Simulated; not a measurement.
Consider this model of silicon, Li on a Si site. The frame is taken from a snapshot of dynamics held at 900 K (mean kinetic temperature of the stretch 928 K), run with the CHGNet potential and a short-range wall. The name is that of the starting crystal, which the dynamics can distort; the cell is held at a set size, which can lie a per cent or two off the relaxed lattice, and any defect was built in by hand and is neutral. The stretch lasted under a few ps.

```xyz
64
Lattice="11.1035 0.0000 0.0000 0.0000 11.1035 0.0000 0.0000 0.0000 11.1035" Properties=species:S:1:pos:R:3 pbc="T T T"
Si     0.2786     0.0376     2.9910
Si     1.4788     4.2646     1.3218
Si    10.9991     2.7296     0.0842
Si     1.2861     1.6442     4.2784
Si     3.0325    10.9177    11.0228
Si     4.4142     4.0254     4.0721
Si     2.6721     2.7851     2.8323
Si     4.0239     1.2587     1.3541
Si    10.8058     0.0490     8.3174
Si     1.1945     4.0428     7.0011
Si    10.8330     2.9540     5.6360
Si     1.3413     1.3515     9.8636
Si     2.5826     0.1079     5.6699
Si     4.1002     4.3176     9.6382
Si     2.5763     2.6562     8.2912
Si     4.1010     1.4828     6.8358
Si     0.3089     5.6697     2.6743
Si     1.5002     9.6385     1.1631
Si     0.2169     8.4977    10.8931
Si     1.4518     6.8932     4.4153
Si     2.6146     5.4742    10.9869
Si     4.0187     9.7335     4.1328
Si     2.6983     8.0613     2.7527
Si     4.2635     7.1851     1.2788
Si    11.0075     5.5063     8.4593
Si     1.3024     9.6490     7.3326
Si     0.2085     8.6077     5.6863
Si     1.3214     7.0019     9.7786
Si     2.7074     5.2480     5.6497
Si     4.3972     9.6824     9.5165
Si     2.9127     8.3100     8.2872
Si     4.4165     6.7308     7.1390
Si     5.2621     0.0541     2.8532
Si     6.8619     4.2421     1.2809
Si     5.3171     2.7482     0.3128
Si     6.8913     1.4116     3.8488
Si     8.6606    10.8184     0.2093
Si     9.2891     4.2362     3.8003
Si     8.1956     2.6289     2.4837
Si    10.0109     1.3092     1.5149
Si     5.4966    10.7969     7.9621
Si     7.0282     4.1765     7.0031
Si     5.5911     2.5261     5.4318
Li     6.5863     1.1660    10.1187
Si     8.4547     0.1351     5.3094
Si     9.7092     4.1497     9.8766
Si     8.5081     2.6235     8.4635
Si     9.6626     1.3764     6.7469
Si     5.4486     5.7132     2.7347
Si     6.8908     9.8558     1.3822
Si     5.6156     8.5060    11.0238
Si     6.7627     6.9600     4.3062
Si     8.4194     5.7362    11.0770
Si     9.8275     9.8733     4.1070
Si     8.4114     8.5065     2.8315
Si     9.8556     7.0546     1.4429
Si     5.8606     5.4991     8.6253
Si     7.0820     9.8417     6.6819
Si     5.3951     8.2145     5.8058
Si     6.9494     7.0019     9.8544
Si     8.3041     5.5565     5.5067
Si     9.6557     9.5848     9.5128
Si     8.1909     8.1765     8.1709
Si     9.7791     7.0516     7.0849
```

Level of theory: PBE, scalar-relativistic without spin-orbit coupling (plane waves to 420 eV, PAW). Sampling: a 2×2×2 Γ-centred mesh; Fermi-Dirac width 0.02 eV; collinear spin, started from a total moment of 1 μB (at the end a net moment of 0.7 μB).

**Question.** What static pressure (without the ions' kinetic part) does the frame have on this sampling and cutoff?

**Answer.** -2.05 GPa

**Question.** Which atoms bear the largest forces, and how large is the r.m.s. force component?

**Answer.** Si19 (3.49 eV/Å along [-0.97, -0.08, 0.22]), Si59 (3.24 eV/Å along [0.29, 0.63, -0.72]), Si21 (3.04 eV/Å along [0.68, 0.73, -0.09]), Si18 (2.98 eV/Å along [0.30, 0.28, 0.91]), Si28 (2.88 eV/Å along [0.54, -0.51, -0.68]), Si17 (2.68 eV/Å along [-0.89, 0.07, 0.44]), Si27 (2.67 eV/Å along [-0.63, -0.70, -0.33]), Si35 (2.67 eV/Å along [0.04, 0.73, -0.68]). The r.m.s. component is 1.11 eV/Å.
